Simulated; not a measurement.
O vacancy (V_O) in wurtzite ZnO (start: the O site; 96-site cell, 2×2×2 shifted sampling), Zn-rich (Δμ(O) = -2.85 eV; only phases computed here count, gases as isolated molecules at 0 K). Method: PBE, PAW (plane waves to 420 eV). In charge state 0 (not spin-polarised) the formation energy is 0.83 eV. The crystal has 4.06 × 10^22 O sites per cm³. Reference phases: O2 molecule in a box.

Task: Estimate the equilibrium concentration of the neutral vacancy alone (charged vacancies come on top and depend on the Fermi level) at 900 K in the dilute limit, leaving out vibrational entropy and degeneracy.

Result: kT = 0.0776 eV; c = N exp(−E_f / kT) = 4.06 × 10^22 × exp(−10.7) ≈ 9 × 10^17 cm^-3. An error of 0.2 eV in E_f moves this by a factor of 13.
